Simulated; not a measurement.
GeTe (model structure, started from the rocksalt type, Fm-3m, No. 225, 2 atoms in the cell) was calculated with HSE06 (plane waves, PAW).

Input file:

Input:
```yaml
crystal:
  lattice:
    - [0.0, 2.985392148, 2.985392148]
    - [2.985392148, 0.0, 2.985392148]
    - [2.985392148, 2.985392148, 0.0]
  atoms:
    - { symbol: Te, position: [0.0, 0.0, 0.0] }
    - { symbol: Ge, position: [0.5, 0.5, 0.5] }
kpoints:
  mp_grid: { grid: [8, 8, 8] }
hamiltonian:
  xc: hse06
  pseudopotentials: { kind: paw }
  dispersion: none
scf:
  occupations: { method: fermi_dirac, width: 0.05 }
output:
  forces: true
  stress: true
  eigenvalues: true
basis:
  ecutwfc: 500
  ecutrho_ratio: 4
  xc_grid: 2
magnetization:
  spin_polarized: false
```

Excerpt of the program's output:

```
WARN output.stress: scf.convergence.dr2_threshold = 1e-7 eV (the SCF's general default) is looser than the 2e-10 eV advised for a printed stress (1e-10 eV for …
WARN output.stress: scf.exx.energy_threshold = 1e-6 eV is looser than the 2e-8 eV advised for a stress under a hybrid functional (1e-8 eV for each atom of the …
Crystal: 2 atoms, lattice volume = 53.215 Å³
Basis set: ecut = 500 eV, 1363 PW (Γ), exchange–correlation on 64×64×64 points (8 copies of the dense FFT grid, shifted against one another)
Bands: 19, of which v1, the nominal top of the filled ones, is band 15 counted from 1 (14 counted from 0)
Symmetry: 48 space group operations
Space group: Fm-3m (ITA 225), of the structure as read, at distance tolerance 3.8e-5 Å
k-points: 29 of 512
SCF iter   1: F=—  HF=-11275.083138 eV  |F-HF|=—  |Δ(HF+E_count)|=         —  Δρ=1.62e-3  dr2=2.23e-3
SCF iter   2: F=—  HF=-11275.083291 eV  |F-HF|=—  |Δ(HF+E_count)|=   1.53e-4  Δρ=8.30e-4  dr2=5.61e-4
  ...
SCF 1 converged in 6 iterations: F = -11275.083288 eV  dr2 = 4.42e-10
Crystal: 2 atoms, lattice volume = 53.215 Å³
Initial density: handed on by an earlier stage of this run
Crystal: 2 atoms, lattice volume = 53.215 Å³
SCF iter   3: F=—  HF=-11280.234726 eV  |F-HF|=—  |Δ(HF+E_count)|=   4.57e-8  Δρ=6.15e-6  dr2=1.19e-8
SCF iter   4: F=-11280.234726 eV  HF=-11280.234726 eV  |F-HF|=4.00e-11  |Δ(HF+E_count)|=   2.06e-9  Δρ=5.23e-7  dr2=4.17e-9
SCF 3 converged in 4 iterations: F = -11280.234726 eV  dr2 = 4.17e-9
Free energy (F): -11280.234726 eV
Internal energy: -11280.234601 eV  (E = F + TS)
E sigma→0 (E₀):  -11280.234663 eV
Fermi energy:    9.602754 eV
--- Forces (eV/Å), atoms counted from 1 ---
  atom   1  Te    -0.00000000     0.00000000     0.00000000
  atom   2  Ge     0.00000000     0.00000000     0.00000000
--- Stress (GPa, compression-positive) ---
       -0.220944       0.000000       0.000000
        0.000000      -0.220944       0.000000
       -0.000000       0.000000      -0.220944
  P = ⅓ Tr σ = -0.2209 GPa (-2.209 kbar)
```

The PAW data were made under PBE.

Note: exact exchange on metals is sensitive to the k mesh and can open a false gap. Note: the relaxation could raise the start's symmetry but not lower it, so the cell can be a saddle point. Note: cell and atoms aren't relaxed at this level (pressure -0.2 GPa).

A model structure was made by putting elements into a prototype or built by hand; it is no filed structure, need not be a known phase, and can be a saddle point held by its symmetry.
